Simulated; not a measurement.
A stack in vacuum: Y-slab (√3×√3) on WS2 (2×2), started at parallel, shifted by (2/3,1/3) (WS2 trigonal-prismatic (1H); layers strained to one cell); the local minimum reached from a spacing of 2.9 Å, and another start can end elsewhere.

The numbers are results of PBE+D3(BJ) (plane waves to 420 eV, PAW), not measurements. Spin–orbit coupling is left out; with elements this heavy it can move edges by tenths of an eV. Its k-point mesh 6×6×1, Fermi–Dirac width 0.05 eV. A dipole correction is on.

Question: Predict its spacing, binding and band alignment.

Answer: 
```
Property                                                                                                                                                                  Result
----------------------------------------------------------------------------------  --------------------------------------------------------------------------------------------
gap between facing atomic planes                                                                                                                                          2.06 Å
step of the vacuum level across the stack (top less bottom)                                                                                                             -1.03 eV
in-plane strain of Y-slab against the same thin slab relaxed alone                                                                                                        +2.9 %
interaction energy of the frozen layers                                                                                                                            -108.8 meV/Å²
interaction energy without the D3 term at this geometry                                                                                                             -64.1 meV/Å²
work functions of the lower and upper faces                                                                                                                     4.28 and 3.25 eV
estimate of the barrier from a rigid shift of the sheet's edges                     withheld, since binding this strong or this close can mix the sheet's bands with the metal's
work function of the free Y-slab face                                                                                                                                    3.32 eV
electron barrier by the Schottky–Mott rule, from the layers frozen as in the stack                                                                                      -0.54 eV
```
